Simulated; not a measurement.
Hypothetical P4_2/nmc SnO2: pressure series

Start from SnO₂ (space group P4_2/nmc, No. 137; a = 3.593 Å, c = 5.532 Å; a hypothetical phase, not in the database extracts checked; a tetragonally distorted fluorite type, with four short and four longer Sn–O contacts around each Sn).

Cell and atoms are relaxed at each pressure.

The values are results of PBE, PAW, 420 eV (scalar-relativistic without spin-orbit coupling), not measurements.

```json
[
 {"change": "base", "volume per atom": "11.90 Å³", "electron mass": "0.16 mₑ along c, 0.13 mₑ across (at Γ)", "gap character": "indirect, M → Γ"},
 {"change": "pressure −2 GPa", "volume per atom": "12.10 Å³", "electron mass": "0.16 mₑ along c, 0.12 mₑ across (at Γ)", "gap character": "indirect, Z → Γ"},
 {"change": "pressure −1 GPa", "volume per atom": "12.00 Å³", "electron mass": "0.16 mₑ along c, 0.13 mₑ across (at Γ)", "gap character": "indirect, Z → Γ"},
 {"change": "pressure 0.3 GPa", "volume per atom": "11.88 Å³", "electron mass": "0.16 mₑ along c, 0.13 mₑ across (at Γ)", "gap character": "indirect, M → Γ"},
 {"change": "pressure 0.7 GPa", "volume per atom": "11.84 Å³", "electron mass": "0.16 mₑ along c, 0.13 mₑ across (at Γ)", "gap character": "indirect, M → Γ"},
 {"change": "pressure 1.5 GPa", "volume per atom": "11.77 Å³", "electron mass": "0.16 mₑ along c, 0.13 mₑ across (at Γ)", "gap character": "indirect, M → Γ"},
 {"change": "pressure 3 GPa", "volume per atom": "11.64 Å³", "electron mass": "0.17 mₑ along c, 0.14 mₑ across (at Γ)", "gap character": "indirect, M → Γ"},
 {"change": "pressure 5 GPa", "volume per atom": "11.49 Å³", "electron mass": "0.17 mₑ along c, 0.14 mₑ across (at Γ)", "gap character": "indirect, M → Γ"},
 {"change": "pressure 7.5 GPa", "volume per atom": "11.32 Å³", "electron mass": "0.17 mₑ along c, 0.15 mₑ across (at Γ)", "gap character": "indirect, M → Γ"},
 {"change": "pressure 10 GPa", "volume per atom": "11.16 Å³", "electron mass": "0.18 mₑ along c, 0.15 mₑ across (at Γ)", "gap character": "indirect, M → Γ"}
]
```

Load acts through the strain it causes; cell and atoms are relaxed under it. Effective masses come from finite differences of ±0.01 Å⁻¹. Stability against distortions was not tested. Competing high-pressure phases were not computed. No dispersion term is included.
